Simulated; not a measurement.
# (MgTe)7/(HgSe)7 zinc blende (110) superlattice on MgTe (MgTe held in this type, which need not be the stable form)

A (110) superlattice of 7 layers of MgTe and 7 of HgSe (both in the zinc blende type), in-plane lattice that of MgTe; the cell holds Mg7Te7Hg7Se7 (MgTe held in this type, which need not be the stable form). Offsets are the edge of HgSe less that of MgTe.

Levels used, each named beside its values: PBE (plane waves to 420 eV, PAW); HSE06 (plane waves to 420 eV, PAW); HSE06 with spin-orbit coupling (plane waves to 420 eV, PAW). Geometries and values that name no level are of the first. Values not marked SOC have no spin–orbit coupling. Its k-point mesh 7×5×1, Fermi–Dirac width 0.01 eV. HSE06 ran on meshes of its own (4×3×1, 4×3×4, 4×3×5); its edges and gaps are taken over the mesh and over extra points off it, mostly where PBE has its edges.

```
Quantity                                                                                 Result
------------------------------------------------------------------------  ---------------------
period                                                                                  31.00 Å
in-plane lattice vector                                                                 4.603 Å
strain of bulk HgSe held on this lattice, in plane and along the normal   +3.99 %, then -3.37 %
PBE gap of the superlattice over the mesh and listed points off it                      0.05 eV
HSE06 gap of the superlattice over the mesh and listed points off it                    0.50 eV
HSE06+SOC gap of the superlattice over the mesh and listed points off it                0.39 eV
valence offset with the HSE06 line-up                                                  +0.67 eV
valence offset (HSE06+SOC)                                                             +0.48 eV
conduction offset (HSE06+SOC)                                                          -2.36 eV
alignment (HSE06+SOC)                                                       type I (straddling)
```

```xyz
28
Lattice="4.6033 0.0000 0.0000 0.0000 6.5100 0.0000 0.0000 0.0000 30.9957" Properties=species:S:1:pos:R:3 pbc="T T T"
Mg     0.0000    -0.1227    -0.1337
Te     2.3016     1.5185    -0.0025
Mg     2.3016     3.1858     2.2680
Te     0.0000     4.8135     2.2250
Mg     0.0000    -0.0784     4.5365
Te     2.3016     1.5477     4.5557
Mg     2.3016     3.1840     6.8476
Te     0.0000     4.8105     6.8476
Mg     0.0000    -0.0784     9.1587
Te     2.3016     1.5477     9.1394
Mg     2.3016     3.1858    11.4271
Te     0.0000     4.8135    11.4701
Mg     0.0000    -0.1227    13.8288
Te     2.3016     1.5185    13.6976
Hg     2.3016     3.3393    15.9084
Se     0.0000     4.8868    15.9466
Hg     0.0000     0.1440    18.0566
Se     2.3016     1.6760    18.0812
Hg     2.3016     3.4078    20.2122
Se     0.0000     4.9439    20.2050
Hg     0.0000     0.1496    22.3454
Se     2.3016     1.6866    22.3454
Hg     2.3016     3.4078    24.4786
Se     0.0000     4.9439    24.4858
Hg     0.0000     0.1440    26.6342
Se     2.3016     1.6760    26.6095
Hg     2.3016     3.3393    28.7824
Se     0.0000     4.8868    28.7442
```
